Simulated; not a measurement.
## Habitual settings against a tight run: NbB2 (P1, 3 atoms in the cell)

Self-consistent single point.

```xyz
3
Lattice="3.1111 0.0000 0.0000 -1.5555 2.6943 0.0000 0.0000 0.0000 3.3452" Properties=species:S:1:pos:R:3 pbc="T T T"
Nb     0.0183     0.0007     0.0050
B     -0.0046     1.7845     1.6567
B      1.5419     0.9091     1.6836
```

Method of the run: PBEsol, PAW files made with PBE (plane waves).

Base settings: basis.ecutwfc = 30.9 Ry; kpoints.mp_grid.grid = 14 14 12; hamiltonian.xc = pbesol; hamiltonian.pseudopotentials = {kind: paw} (the program's default PAW files); scf.occupations.method = gaussian; scf.occupations.width = 0.0073 Ry.

Tight run (finer mesh or higher cutoff; not a proven limit): basis.ecutwfc: 30.9 Ry → 43.4 Ry; kpoints.mp_grid.grid: 14 14 12 → 19 19 17; scf.convergence.dr2_threshold: default (1e-07 eV) → 1e-09 eV. It gave Fermi level (on the code's own zero) 18.13 eV; pressure -7.38 GPa; largest force (vector length) 0.388 eV/Å.

Quick runs, as changes from the base:
- A: the base itself
- B: basis.ecutwfc: 30.9 Ry → 21.7 Ry; kpoints.mp_grid.grid: 14 14 12 → 4 4 4; scf.convergence.dr2_threshold: default (1e-07 eV) → 0.001 eV
- C: basis.ecutwfc: 30.9 Ry → 18.4 Ry; kpoints.mp_grid.grid: 14 14 12 → 6 6 6; kpoints.mp_grid.shift: default → 0.5 0.5 0.5
- D: basis.ecutwfc: 30.9 Ry → 15.4 Ry; kpoints.mp_grid.grid: 14 14 12 → 4 4 4; scf.occupations.method: gaussian → cold; scf.occupations.width: 0.0073 Ry → 0.0147 Ry; scf.convergence.dr2_threshold: default (1e-07 eV) → 0.001 eV
- E: basis.ecutwfc: 30.9 Ry → 15.4 Ry; kpoints.mp_grid.grid: 14 14 12 → 8 8 8; scf.occupations.method: gaussian → methfessel_paxton; scf.occupations.width: 0.0073 Ry → 0.0367 Ry; kpoints.mp_grid.shift: default → 0.5 0.5 0.5; scf.convergence.dr2_threshold: default (1e-07 eV) → 0.001 eV
- F: basis.ecutwfc: 30.9 Ry → 15.4 Ry; kpoints.mp_grid.grid: 14 14 12 → 2 2 2

Energies are extrapolated to zero smearing width, which holds to low order in the width alone.

The count of work is k-points × plane waves × bands × iterations; it is no time. 

Pressures in the table are the program's without its Pulay estimate, at a fixed set of plane waves; the tight run's value above holds the estimate.

The starting cell comes from a database of computed structures (which also holds hypothetical and non-ambient phases and stackings), without a prior relaxation at this level. Its atoms were displaced at random from the sites of space group no. 191. Spin polarisation is off. In the base run, with a pressure of about -7 GPa the cell is away from its equilibrium volume at this level.

| run | energy less tight (meV/atom) | pressure less tight (GPa) | largest miss in a force vector (eV/Å) | count of work / tight |
|---|---|---|---|---|
| A | 0.4 | -0.10 | 0.005 | 0.19 |
| B | 99.2 | -3.01 | 0.142 | 0.0028 |
| C | 194.9 | -16.90 | 0.051 | 0.0074 |
| D | 808.6 | -51.96 | 0.149 | 0.0015 |
| E | 748.7 | -52.88 | 0.084 | 0.011 |
| F | 943.2 | -53.40 | 0.239 | 0.00068 |

Among the runs at the tight run's level, the energy misses run from 0.4 to 943.2 meV/atom.

Keys are those of the program.
